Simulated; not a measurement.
SnO₂ under load (space group P4_2/mnm), r2SCAN, rigid bands run with an electronic-structure code. Condition of this run: uniaxial stress along c of 8 GPa (compression positive) (the target of the relaxation). Band gap 1.85 eV, N_c = 2.60e18 cm⁻³ and N_v = 4.86e19 cm⁻³ at 300 K, conductivity masses along y (a = (4.81, 0.00, 0.00) Å; b = (0.00, 4.81, 0.00) Å; c = (0.00, 0.00, 3.13) Å) of 0.252 mₑ (electrons) and 1.41 mₑ (holes). Take k_BT = 0.02585 eV.

Q: A film of it is 5 nm thick, with its normal along the direction named. Estimate the confinement energies in an infinite well.

A: ħ²π²/(2m t²) = 0.376 eV·nm²/(m/mₑ × t²) gives 59.7 meV for electrons and 10.7 meV for holes, so the gap would widen to about 1.92 eV. Finite barriers and nonparabolic bands lower this, and with several valleys or bands the heaviest mass along the normal sets the lowest level, not this average.

Q: Find the intrinsic carrier density and the intrinsic Fermi level.

A: n_i = √(N_c N_v) exp(−E_g/2k_BT) = 1.12e19 × exp(−35.78) = 3.2e3 cm⁻³. The level lies (k_BT/2) ln(N_v/N_c) = 38 meV from mid-gap (positive towards the conduction band). Each 0.1 eV added to the gap lowers n_i by a factor of 6.9.

Q: What thermal injection velocity √(2k_BT/πm) limits a ballistic channel along the direction named?

A: 1.07e7 cm/s for electrons and 4.53e6 cm/s for holes, a ratio of √(m_h/m_e) = 2.37, for dilute carriers.

Rigid bands with the computed gap; masses take one relaxation time for all states. Spin-orbit coupling is left out; where it splits the top of the valence band, N_v and the p-type Seebeck coefficient come out somewhat high without it. Geometry: cell and atoms relaxed with PBEsol.
